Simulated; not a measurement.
Reference: LaAlO3 (Pm-3m), PBEsol with spin-orbit coupling, rigid bands (plane waves, PAW); axes and stresses refer to this cell.

```yaml
crystal:
  lattice:
    - [3.77163, 0.00000, 0.00000]
    - [0.00000, 3.77163, 0.00000]
    - [0.00000, 0.00000, 3.77163]
  atoms:
    - { symbol: La, position: [0.50000, 0.50000, 0.50000] }
    - { symbol: Al, position: [0.00000, 0.00000, 0.00000] }
    - { symbol: O, position: [0.00000, 0.50000, 0.00000] }
    - { symbol: O, position: [0.50000, 0.00000, 0.00000] }
    - { symbol: O, position: [0.00000, 0.00000, 0.50000] }
```

The Seebeck coefficient, p-type 1e19 cm⁻³ is 554 μV/K. The band gap is 3.44 eV and the Seebeck coefficient, n-type 1e19 cm⁻³ comes out as -281 μV/K.

```csv
Change,"Seebeck coefficient, p-type 1e19 cm⁻³",band gap,"Seebeck coefficient, n-type 1e19 cm⁻³"
biaxial stress xx = yy = -1 GPa (compression positive),541 μV/K,…,…
"functional PBE, cell relaxed with it",546 μV/K,…,…
hydrostatic pressure 2 GPa,558 μV/K,3.46 eV,-279 μV/K
```

**Question.** What belongs in the gaps?

**Answer.** 
- biaxial stress xx = yy = -1 GPa (compression positive), band gap: 3.39 eV
- biaxial stress xx = yy = -1 GPa (compression positive), Seebeck coefficient, n-type 1e19 cm⁻³: -251 μV/K
- functional PBE, cell relaxed with it, band gap: 3.49 eV
- functional PBE, cell relaxed with it, Seebeck coefficient, n-type 1e19 cm⁻³: -293 μV/K

Seebeck coefficients are averages over the crystal's directions (which differ under biaxial stress) for the stated density at 300 K, with one relaxation time for all states and whether or not that doping can be reached. Stresses and pressures are the targets of the relaxation.  The structure type is held under load, also where the real crystal would transform.

LaAlO3 (Pm-3m): a high-temperature phase held by its symmetry.
